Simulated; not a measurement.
A structure of ZrS2 on ZrS2 (ZrS2 octahedral (1T); facing atoms over hollows or bridges) off equilibrium:

```yaml
crystal:
  lattice:
    - [3.64892, 0.00000, 0.00000]
    - [-1.82446, 3.16006, 0.00000]
    - [0.00000, 0.00000, 27.10000]
  atoms:
    - { symbol: S, position: [0.66667, 0.33333, 0.33210] }
    - { symbol: Zr, position: [0.00000, 0.00000, 0.38561] }
    - { symbol: S, position: [0.33333, 0.66667, 0.43911] }
    - { symbol: S, position: [0.16667, 0.50000, 0.56089] }
    - { symbol: Zr, position: [0.50000, 0.16667, 0.61439] }
    - { symbol: S, position: [0.83333, 0.83333, 0.66790] }
```

All values below come from PBE+D3(BJ) (plane waves to 420 eV, PAW). Spin–orbit coupling is left out. Its k-point mesh 9×9×1, Fermi–Dirac width 0.01 eV. A dipole correction is on.

What forces act on the atoms (eV/Å, in the order given)?


```
atom      Fx      Fy      Fz
----  ------  ------  ------
S1     0.003   0.005  -0.090
Zr2    0.000  -0.001   0.044
S3     0.012   0.019   0.051
S4    -0.012  -0.019  -0.051
Zr5    0.000   0.001  -0.044
S6    -0.003  -0.005   0.090
```
